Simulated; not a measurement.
Worked example: self-consistent single point of FeCu2SnSe4 (R3m, 8 atoms in the cell) in the unnamed code.

Method of the run: LDA (PW92), PAW files made with PBE (plane waves; the unnamed code).

```xyz
8
Lattice="2.0369 1.1760 14.5051 -2.0369 1.1760 14.5051 0.0000 -2.3520 14.5051" Properties=species:S:1:pos:R:3 pbc="T T T"
Fe     0.0000     0.0000    32.0842
Cu     0.0000     0.0000    43.4734
Cu     0.0000     0.0000    11.4242
Sn     0.0000     0.0000    21.7770
Se     0.0000     0.0000    41.0291
Se     0.0000     0.0000     8.8672
Se     0.0000     0.0000    18.3271
Se     0.0000     0.0000    29.7161
```

Reference input (self-consistent single point, DFT, LDA (PW92), plane waves, PAW files made with PBE): kpoints.mp_grid.grid = 6 6 6; hamiltonian.xc = lda; hamiltonian.pseudopotentials = {kind: paw} (the program's default PAW files); magnetization.spin_polarized = true; scf.occupations.method = methfessel_paxton; scf.occupations.width = 0.272 eV. This run's input differs from it in these lines:

Unnamed-code input:
```diff
@@ -6,3 +6,3 @@
   atoms:
-    - { symbol: Fe, position_ang: [0.000000, 0.000000, 32.084160], spin: 4.0 }
+    - { symbol: Fe, position_ang: [0.000000, 0.000000, 32.084160] }
     - { symbol: Cu, position_ang: [-0.000000, -0.000000, 43.473381] }
@@ -19,4 +19,2 @@
   pseudopotentials: { paw: { folder: ./paw }, kind: paw }
-magnetization:
-  spin_polarized: true
 scf:
```

Output, abridged:

```
SCF iter   1: F=—  HF=-44959.162207 eV  |F-HF|=—  |Δ(HF+E_count)|=         —  Δρ=2.30e-1  dr2=3.12e2  ethr=3.10e-3  ⟨swp⟩=6.2  Hψ=9201  notcnv=0
all-band conjugate gradients solve this SCF's bands
preconditioner: auto → LDOS
SCF iter   2: F=—  HF=-45046.619471 eV  |F-HF|=—  |Δ(HF+E_count)|=    8.75e1  S|Δr|=    0.00e0  Δρ=4.19e-1  dr2=7.62e2  ethr=3.10e-3  ⟨swp⟩=4.4  Hψ=7090  notcnv=0  defer=136  recentre
   [... lines left out ...]
SCF iter  17: F=—  HF=-44943.362455 eV  |F-HF|=—  |Δ(HF+E_count)|=   2.54e-7  S|Δr|=    0.00e0  Δρ=1.20e-5  dr2=4.76e-7  ethr=2.44e-9  ⟨swp⟩=1.3  Hψ=2454  notcnv=0  defer=115
SCF iter  18: F=—  HF=-44943.362455 eV  |F-HF|=—  |Δ(HF+E_count)|=   5.04e-8  S|Δr|=    0.00e0  Δρ=7.91e-6  dr2=1.39e-7  ethr=3.61e-10  ⟨swp⟩=2.0  Hψ=3011  notcnv=0  defer=115
SCF iter  19: F=-44943.362455 eV  HF=-44943.362455 eV  |F-HF|=2.25e-9  |Δ(HF+E_count)|=   1.22e-8  S|Δr|=    0.00e0  Δρ=1.22e-6  dr2=2.86e-9  ethr=7.58e-11  ⟨swp⟩=11.7  Hψ=9987  notcnv=0
SCF 1 converged in 19 iterations: F = -44943.362455 eV  dr2 = 2.86e-9
Stability not checked (fill_not_monotonic)
Free energy (F): -44943.362455 eV
Internal energy: -44943.347723 eV  (E = F + TS)
E sigma→0 (E₀):  -44943.358772 eV
Entropy (-TS):   -0.014732 eV (-1.841 meV/atom)
Fermi energy:    6.495797 eV
--- Forces (eV/Å), atoms counted from 1 ---
  atom   1  Fe    -0.00000000     0.00000000    -0.24460688
  atom   2  Cu    -0.00000000     0.00000000    -0.08631850
  atom   3  Cu     0.00000000     0.00000000     0.10386078
  atom   4  Sn     0.00000000    -0.00000000     0.80847823
   [... lines left out ...]
  atom   8  Se     0.00000000    -0.00000000     0.88201206
--- Stress (GPa, compression-positive) ---
      -10.462367      -0.000000      -0.000000
        0.000000     -10.462367       0.000000
       -0.000000       0.000000      -8.763452
  P = ⅓ Tr σ = -9.8961 GPa (-98.961 kbar)
  The stress holds the Pulay correction. Without it, at fixed plane waves, as pw.x and ABINIT print it: P = -9.9244 GPa
```

The run converged in 19 iterations. Against the reference run the free energy goes up by 66.6 meV/atom, the pressure goes from -7.70 to -9.90 GPa, the largest force goes from 0.728 to 1.282 eV/Å and the net moment of 0.47 μB/atom is absent without spin. The reference run's energy had nearly settled at -44944.007 eV before it rose to -44943.895 eV, where it converged. It may thus have ended in a higher magnetic state, and these differences hold for that state only.

The starting cell comes from a database of computed structures (which also holds hypothetical and non-ambient phases and stackings), without a prior relaxation at this level. It is not the tetragonal stannite structure known for this compound. Its lattice was rescaled by a random factor within 2.5 % of one. Spin polarisation is off, so the magnetic state of the reference run, which lies lower in energy, cannot be reached. With a pressure of about -10 GPa the cell is away from its equilibrium volume at this level. Forces in this geometry exceed 1 eV/Å. The unnamed code's pressure includes its estimate of the finite-basis (Pulay) stress.
